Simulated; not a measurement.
**A computed series for GaCuSe2: pressure series**

Take GaCuSe2 in the chalcopyrite structure (space group I-42d, No. 122; a = 5.6083 Å, c = 11.0975 Å) as the base.

Cell and atoms are relaxed at each pressure.

Calculations: r2SCAN, PAW, 500 eV (spin-orbit coupling left out).

```tsv
P (GPa)	V (Å³/atom)
1.80	21.291
4.20	20.689
8.99	19.716
17.99	18.379
29.99	17.125
45.01	15.998
```

A third-order Birch–Murnaghan fit to these points gives V₀ = 21.80 Å³/atom, B₀ = 71 GPa and B₀′ = 4.6. At pressure 45 GPa the volume is 73.4 % of V₀.

Between the base and pressure 4.2 GPa the gap moves from 0.57 eV to 0.82 eV, a mean slope of 60 meV/GPa.

Load acts through the strain it causes; cell and atoms are relaxed under it. No phonon test of stability was made. No other phases were tried under pressure. All final runs are without spin polarisation.
